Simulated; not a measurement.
Bond-angle distributions (per cent of the angles at each element, bins of 10°) of a relaxed model of amorphous Si$_{64}$ at 2.35 g/cm³. The numbers are results of PBE, scalar-relativistic without spin-orbit coupling (plane waves to 420 eV, PAW), not measurements.

A CHGNet melt-quench gave the starting glass, which DFT then relaxed. It is the lowest in DFT energy of 2 quenches. It is a model cell: composition and starting density were chosen by hand, and all elements were melted together. No dispersion term was used. Its density started from a set value of 2.35 and ended at 2.35 g/cm³. The simulated quench (nominally 58 K/ps over its main leg) is rapid and tends to freeze in more defects than a deposited or slowly cooled glass has. One small periodic cell is one sample of the glass; other quenches scatter about these values. The volume was held where the preparation left it, at a PBE pressure of 0.4 GPa. Stress components on the final sampling reach 2.0 GPa. On a 2×2×2 Γ-centred mesh force components of up to 0.18 eV/Å stay, since the relaxation ran on one k-point at (1/4, 1/4, 1/4).

Cut-offs for bonds: Si-Si 2.72 Å.

| angle (°) | at Si |
|---|---|
| 50-60 | 1 |
| 60-70 | 1 |
| 70-80 | 3 |
| 80-90 | 8 |
| 90-100 | 19 |
| 100-110 | 24 |
| 110-120 | 21 |
| 120-130 | 14 |
| 130-140 | 5 |
| 140-150 | 3 |
| 150-160 | 1 |
| 160-170 | 0 |
| 170-180 | 0 |

They go with these counts of neighbours within the cut-offs, cation contacts included: Si mean 4.1, most often 4.
